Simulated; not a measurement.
## ZrB2, response to strain

Start from ZrB2 (space group P6/mmm, No. 191; relaxed with 0.1 eV smearing).

```
ZrB2
1.0
    3.15522     0.00000     0.00000
   -1.57761     2.73250     0.00000
    0.00000     0.00000     3.50621
Zr B
1 2
Cartesian
  0.00000   0.00000   0.00000
  1.57761   0.91083   1.75311
  0.00000   1.82166   1.75311
```

Cartesian axes are those of the cell as printed.

Strains are applied to the cell and any free atomic positions relax; under biaxial strain the out-of-plane vector relaxes too.

The values are results of PBEsol (plane waves to 420 eV, PAW, no spin-orbit coupling), not measurements.

Candidates:
(a) biaxial strain −2.50 %, plane normal [001], relaxed out of plane
(b) biaxial strain −0.50 %, plane normal [001], relaxed out of plane
(c) biaxial strain +3.00 %, plane normal [001], relaxed out of plane
(d) biaxial strain +2.50 %, plane normal [001], relaxed out of plane
(e) biaxial strain −2.00 %, plane normal [001], relaxed out of plane

Notes on the quantities. in-plane stress: mean in-plane stress (compression positive).

Q: Order them by in-plane stress, highest first.

A: (a) biaxial strain −2.50 %, plane normal [001], relaxed out of plane (+15.5 GPa), (e) biaxial strain −2.00 %, plane normal [001], relaxed out of plane (+12.2 GPa), (b) biaxial strain −0.50 %, plane normal [001], relaxed out of plane (+2.9 GPa), (d) biaxial strain +2.50 %, plane normal [001], relaxed out of plane (-13.0 GPa), (c) biaxial strain +3.00 %, plane normal [001], relaxed out of plane (-15.4 GPa)

No phonon test of stability was made. The final runs are not spin-polarised.

The program is an electronic-structure code.
